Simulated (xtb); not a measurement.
xtb 6.7.1, GFN2-xTB: Al2(mu-OH)2(Me)4 ([CH3][Al]([CH3])[OH].[CH3][Al]([CH3])[OH]), 22 atoms. The geometry is a generated start, not checked to be a minimum at this level.

| Quantity | Result |
|---|---|
| method | GFN2-xTB |
| --acc | 1 (default) |
| --etemp (K) | 300 (default) |
| detailed input (--input) | none: ANC optimiser, Lindh (1995) Hessian, microcycle=20, maxdispl=1.0, hlow=0.01 (default) |
| basis functions | 58 |
| valence electrons | 48 |

```xyz
22

Al     1.3975     0.0490     0.0082
Al    -1.4058    -0.0479    -0.0198
O     -0.0505     1.1987    -0.0051
H     -0.1078     2.1524     0.0042
C      2.3185     0.0840     1.7761
H      2.2667    -0.8569     2.3306
H      1.9808     0.8607     2.4670
H      3.3798     0.2693     1.5982
C      2.3385     0.0702    -1.7479
H      2.8150    -0.8934    -1.9534
H      3.1528     0.7987    -1.7317
H      1.7234     0.3030    -2.6219
O      0.0382    -1.1986    -0.0256
H      0.0653    -2.1519    -0.0479
C     -2.3029    -0.0725     1.7594
H     -2.9545    -0.9427     1.8666
H     -2.9570     0.7954     1.8793
H     -1.6288    -0.0776     2.6216
C     -2.3473    -0.0790    -1.7746
H     -2.6934    -1.0825    -2.0378
H     -1.7790     0.2868    -2.6356
H     -3.2497     0.5347    -1.7098
```

The structure is relaxed from this start with --opt LEVEL for the levels crude, sloppy, loose, lax, normal, tight, vtight, extreme, once each. Up to the end of the extreme run atoms move by at most 0.81 Å along an axis.

Question: What is the loosest level that ends within 5 meV of the extreme run, and how many cycles does it take?

Answer: normal: 37 cycles against 62, ending 1.1 meV above.

```json
[
 {"level": "crude", "cycles": "1", "energy above the extreme run (meV)": "17", "gradient norm (eV/Å)": "0.16"},
 {"level": "sloppy", "cycles": "1", "energy above the extreme run (meV)": "17", "gradient norm (eV/Å)": "0.16"},
 {"level": "loose", "cycles": "1", "energy above the extreme run (meV)": "17", "gradient norm (eV/Å)": "0.16"},
 {"level": "lax", "cycles": "4", "energy above the extreme run (meV)": "15", "gradient norm (eV/Å)": "0.11"},
 {"level": "normal", "cycles": "37", "energy above the extreme run (meV)": "1.1", "gradient norm (eV/Å)": "0.029"},
 {"level": "tight", "cycles": "46", "energy above the extreme run (meV)": "0.091", "gradient norm (eV/Å)": "0.013"},
 {"level": "vtight", "cycles": "55", "energy above the extreme run (meV)": "under 0.01", "gradient norm (eV/Å)": "0.0032"},
 {"level": "extreme", "cycles": "62", "energy above the extreme run (meV)": "—", "gradient norm (eV/Å)": "0.0025"}
]
```
